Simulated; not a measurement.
Defect migration in theta Al2O3: O vacancy, neutral cell. The step: a nearby O atom hops onto the vacant site (strongly reconstructed ends); the atom moves 2.75 Å along (-0.17, -0.50, -0.32) of the unit cell; from a vacant O site with 3 nearest neighbours to a vacant O site with 4 nearest neighbours; the moving atom starts with neighbours Al at 1.82, Al at 1.95, Al at 2.02, Al at 2.06 Å and ends with Al at 1.77, 2 Al at 1.88 Å. DFT values are from the program (plane-wave PAW, 420 eV unless said) in a cell of 120 host sites, spin-restricted, static, with no finite-size correction. The host's phase is taken as given; its stability against other phases was not computed. The charge state is imposed; whether it is stable for some Fermi level was not computed. Forms of the defect that were not tried may lie lower. The start lies 0.29 eV above the lowest site run (PBE). For the PBE band: the saddle point's order was not checked.

```csv
Level,Forward barrier (eV),Cost of the band or of the saddle's single point
"PBE, the Γ point alone, band relaxed",3.40,about 27 core-minutes (a rough figure)
"PBE, a 2×2×2 k-point mesh shifted by half a step, same geometries",3.61,around 6 core-minutes (rough)
"r2SCAN at 500 eV, the Γ point alone, same geometries",[?],around 2.4 core-minutes (rough)
```

Task: Fill in the missing entries.

Result: 
- r2SCAN at 500 eV, the Γ point alone, same geometries, Forward barrier (eV): 3.85

The program is an electronic-structure code.
